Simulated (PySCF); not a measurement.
PySCF 2.14.0, BP86/def2-svp, df: Al2(mu-OMe)2(F)4 (C[O][Al]([F])[F].C[O][Al]([F])[F]), 16 atoms. The geometry is a generated start, not checked to be a minimum at this level.

- task: energy
- method: bp86
- basis: def2-svp
- two-electron scheme: density fitting
- mol.max_memory: 3000 MB
- mf.max_cycle: 100
- mf.conv_tol: 1e-09 (default)
- mf.grids.level: 3 (default)
- basis functions: 178
- grid points: 210656

```xyz
16

Al     1.3294    -0.1719    -0.0757
Al    -1.3047     0.1812    -0.1038
O      0.1732     1.2108     0.0203
C      0.3567     2.6093     0.2338
H      1.2896     2.7679     0.7776
H      0.4008     3.1300    -0.7249
H     -0.4805     2.9952     0.8184
F      2.1686    -0.3028     1.3290
F      2.0655    -0.2499    -1.5369
O     -0.1548    -1.2070    -0.0735
C     -0.3716    -2.6170    -0.0873
H     -1.4460    -2.8091    -0.0631
H      0.0577    -3.0460    -0.9941
H      0.1028    -3.0669     0.7867
F     -2.1857     0.2704     1.2758
F     -2.0010     0.3060    -1.5823
```

With the defaults (mf.DIIS = CDIIS, mf.diis = true, mf.init_guess = minao, mf.diis_space = 8, mf.level_shift = 0) it converges in 13 Fock builds. One run each on 2 threads, 1 BLAS thread, with these changes:
- mf.level_shift = 0.3 Hartree
- mf.init_guess = huckel
- mf.diis = false
- mf.diis_space = 20
- mf.init_guess = mod_huckel
- mf.init_guess = atom
- mf.DIIS = ADIIS
- mf.DIIS = EDIIS
- mf.level_shift = 1 Hartree

Problem. Which of these changes keep the SCF from converging, or lead it to another solution?

Solution. No convergence: mf.DIIS = EDIIS; mf.diis = false (the run ends without SCF convergence in 100 cycles). The rest reach the solution of the defaults.

| setting | Fock builds | end |
|---|---|---|
| the defaults | 13 | same solution |
| mf.diis_space = 20 | 13 | same solution |
| mf.init_guess = atom | 13 | same solution |
| mf.init_guess = mod_huckel | 15 | same solution |
| mf.level_shift = 0.3 Hartree | 15 | same solution |
| mf.init_guess = huckel | 18 | same solution |
| mf.DIIS = ADIIS | 26 | same solution |
| mf.level_shift = 1 Hartree | 28 | same solution |
| mf.DIIS = EDIIS | 101 | no convergence |
| mf.diis = false | 101 | no convergence |
